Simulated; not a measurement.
Report: zincblende CdS (F-43m), hydrostatic pressure

Cell and atoms are relaxed with r2SCAN to each stress (compression positive); bands and masses by r2SCAN with spin-orbit coupling, rigid bands (plane waves, PAW).

```
CELL_PARAMETERS angstrom
      0.00000     2.93893     2.93893
      2.93893     0.00000     2.93893
      2.93893     2.93893     0.00000
ATOMIC_POSITIONS crystal
  Cd 0.00000 0.00000 0.00000
  S  0.25000 0.25000 0.25000
```

| stress (GPa) | ln(V/V₀) (%) | gap (eV) | mean mₑ* |
|---|---|---|---|
| -2.00 | 3.58 | 1.447 | 0.161 |
| 0 | 0 | 1.530 | 0.165 |
| 2.00 | -3.07 | 1.602 | 0.169 |
| 5.00 | -7.06 | 1.691 | 0.173 |
| 10.00 | -12.50 | 1.806 | 0.179 |

 Masses are conductivity masses at 300 K in electron masses, harmonic means over x, y and z.

Task: Estimate the bulk modulus from the two loads next to zero.

Result: B ≈ −Δp/Δln V = 4.00 GPa/6.65 % = 60 GPa (r2SCAN), a mean over this interval.

Task: How fast does the gap move on either side of zero load?

Result: Under tension, (1.447 − 1.530) eV over -2.00 GPa = 41 meV/GPa, or about -2.3 eV per unit ln V; under compression, (1.602 − 1.530) eV over 2.00 GPa = 36 meV/GPa, or about -2.3 eV per unit ln V. The two slopes part by 5 meV/GPa; gaps are resolved to about 0.01 eV, which allows 10 meV/GPa, so these rows don't tell them apart.

Masses are those of dilute carriers in rigid bands with one relaxation time, without polarons. Third decimals of gaps are kept for the arithmetic. Every relaxation keeps the zincblende phase (space group F-43m under this load), so a transition, a distortion that breaks the symmetry or fracture can't show.

CdS (F-43m) is not the form stable at room temperature and pressure; it is a metastable, high-pressure, high- or low-temperature or hypothetical form.
